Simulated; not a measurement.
Consider the following.

```xyz
2
Lattice="0.0000 2.6552 2.9682 2.6552 0.0000 2.9682 2.6552 2.6552 0.0000" Properties=species:S:1:pos:R:3 pbc="T T T"
Ga     0.0000     0.0000     0.0000
P      1.3276     1.3276     1.4841
```

The numbers are results of PBE with spin-orbit coupling, rigid bands (plane waves, PAW), not measurements. Condition of this run: uniaxial stress along [001] of -9.8 GPa (compression positive) (the target of the relaxation). Geometry: cell and atoms relaxed with PBEsol, then loaded as said.

Q: Predict the hole conductivity mass (n e² τ/σ) at 300 K, by direction if it differs.

A: 0.30 (x), 0.30 (y), 0.43 (z) mₑ.

Q: Predict the electron conductivity mass (n e² τ/σ) at 300 K, by direction if it differs.

A: 0.27 (x), 0.27 (y), 0.173 (z) mₑ.

Q: And the band gap?

A: 1.05 eV at this level; semilocal functionals usually fall short of the measured gap.

Rigid bands, one relaxation time for all states, no polarons. Geometry: cell and atoms relaxed with PBEsol.
